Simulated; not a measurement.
# Cohesive energy of rock-salt LuN at several levels of theory

No measured value is used here.

```json
[
 {"level (code)": "LDA", "value (eV/atom)": "7.55", "cell (Å³/atom)": "12.62"},
 {"level (code)": "BLYP", "value (eV/atom)": "___", "cell (Å³/atom)": "13.95"},
 {"level (code)": "PBE", "value (eV/atom)": "___", "cell (Å³/atom)": "13.50"},
 {"level (code)": "revPBE", "value (eV/atom)": "6.07", "cell (Å³/atom)": "13.75"},
 {"level (code)": "PBE-D3(BJ)", "value (eV/atom)": "___", "cell (Å³/atom)": "13.17"},
 {"level (code)": "PBE-D4", "value (eV/atom)": "6.77", "cell (Å³/atom)": "13.19"},
 {"level (code)": "PBEsol-D3(BJ)", "value (eV/atom)": "7.32", "cell (Å³/atom)": "12.69"},
 {"level (code)": "rVV10", "value (eV/atom)": "6.71", "cell (Å³/atom)": "13.69"},
 {"level (code)": "PBE0", "value (eV/atom)": "6.35", "cell (Å³/atom)": "13.46"}
]
```

Task: Some entries are withheld; supply them.

Result: 
- BLYP, value (eV/atom): 5.96
- PBE, value (eV/atom): 6.48
- PBE-D3(BJ), value (eV/atom): 6.82

Free atoms are spin-polarised, in the lowest state found; at levels without +SOC their spin–orbit coupling is left out.  Density-functional levels without +SOC have no spin–orbit coupling, which shifts binding energies of heavy elements. Each level is taken at its own relaxed cell. Cutoffs and k meshes differ between the levels. The program's density-functional and Hartree–Fock values are scalar-relativistic unless marked +SOC, with PAW data made under PBE.
